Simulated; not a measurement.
Run on KYTe₂ (R-3m, lowered to R3m at the start by the moved K atom; 4 atoms in the cell): relaxation of the atoms.

Method of the run: LDA (PW92), default PAW files made with PBE (plane waves).

The change in words: one atom moved by 0.15 angstrom; relax: default → atoms; relax.f_tol: default → 0.001 eV/Å. Reference geometry:
```
KYTe2
1.0
    2.25442     1.30159     8.19152
   -2.25442     1.30159     8.19152
    0.00000    -2.60318     8.19152
K Y Te
1 1 2
Direct
  0.50000   0.50000   0.50000
  0.00000   0.00000   0.00000
  0.26334   0.26334   0.26334
  0.73666   0.73666   0.73666
```

Reference input (self-consistent single point, DFT, LDA (PW92), plane waves, default PAW files made with PBE): basis.ecutwfc = 420 eV; kpoints.mp_grid.grid = 7 7 7; hamiltonian.xc = lda; hamiltonian.pseudopotentials = {kind: paw} (the program's default PAW files); scf.occupations.method = fermi_dirac; scf.occupations.width = 0.05 eV. This run's input differs from it in these lines:

```diff
@@ -6,3 +6,3 @@
   atoms:
-    - { symbol: K, position: [0.50000000, 0.50000000, 0.50000000] }
+    - { symbol: K, position: [0.50610400, 0.50610400, 0.50610400] }
     - { symbol: Y, position: [0.00000000, 0.00000000, 0.00000000] }
@@ -19,2 +19,4 @@
   occupations: { method: fermi_dirac, width: 0.05 eV }
+relax:
+  f_tol: 0.001
 output:
```

Output, abridged:

```
   [... SCF lines of the steps left out ...]
relax step   1: F+E_penalty+E_count = -18901.80075078 eV  Δ(F+E_penalty+E_count) = +0.000e0 eV  max|allowed force component| = 3.112e-1 eV/Å  Δτ_max = 0.0000 Å  (7 SCF iters, dr2 threshold 1.00e-7 eV, accepted)
relax step   2: F+E_penalty+E_count = -18901.82000668 eV  Δ(F+E_penalty+E_count) = -1.926e-2 eV  max|allowed force component| = 2.758e-1 eV/Å  Δτ_max = 0.0746 Å  (4 SCF iters, dr2 threshold 6.05e-6 eV, accepted)
   [... lines left out ...]
relax step   6: F+E_penalty+E_count = -18901.83119119 eV  Δ(F+E_penalty+E_count) = -3.729e-6 eV  max|allowed force component| = 2.769e-3 eV/Å  Δτ_max = 0.0019 Å  (5 SCF iters, accepted)
relax step   7: F+E_penalty+E_count = -18901.83119226 eV  Δ(F+E_penalty+E_count) = -1.074e-6 eV  max|allowed force component| = 5.460e-5 eV/Å  Δτ_max = 0.0005 Å  (3 SCF iters, dr2 threshold 4.74e-9 eV, accepted)
relax step   8: F+E_penalty+E_count = -18901.83119226 eV  Δ(F+E_penalty+E_count) = -2.692e-10 eV  max|allowed force component| = 5.191e-5 eV/Å  Δτ_max = 0.0000 Å  (2 SCF iters, accepted)
the relaxation is at rest under the 6 symmetry operations that the run kept from its start: a minimum is not shown …
Stability not checked: this state was not tested for a lower state beside it, because too few of the mixer's solves of this state at the end of the SCF gave a …
Free energy (F): -18901.831192 eV
Internal energy: -18901.831192 eV  (E = F + TS)
E sigma→0 (E₀):  -18901.831192 eV
Entropy (-TS):   -0.000000 eV (-0.000 meV/atom)
Fermi energy:    6.810245 eV
--- Forces (eV/Å), atoms counted from 1 ---
  atom   1  K      0.00000000    -0.00000000    -0.00000233
   [... lines left out ...]
  atoms:
    - { symbol: K, position: [0.5015259939846534, 0.5015259939846534, 0.5015259939846533] }
    - { symbol: Y, position: [0.0015260343357121403, 0.001526034335712141, 0.0015260343357121405] }
    - { symbol: Te, position: [0.26673925953858196, 0.26673925953858196, 0.2667392595385819] }
    - { symbol: Te, position: [0.7363127121410528, 0.7363127121410528, 0.7363127121410528] }
```

The run converged. 

Summary of the result:
Free energy E − TS (on the zero of these files): -18901.8312 eV
Gap on the k-point mesh: 1.30 eV
Pressure: -2.57 GPa
Relaxation steps: 8

The starting cell comes from a database of computed structures (which also holds hypothetical and non-ambient phases and stackings), without a prior relaxation at this level. Its lattice was rescaled by up to half a per cent. For this run, on top of that: one atom moved by 0.15 angstrom. Spin-orbit coupling is off. The relaxation keeps the symmetry of its start, so its end need not be a minimum. The program's pressure includes its estimate of the finite-basis (Pulay) stress.

Cost on one core of a shared machine: roughly 2 min.

Keys are those of the program.
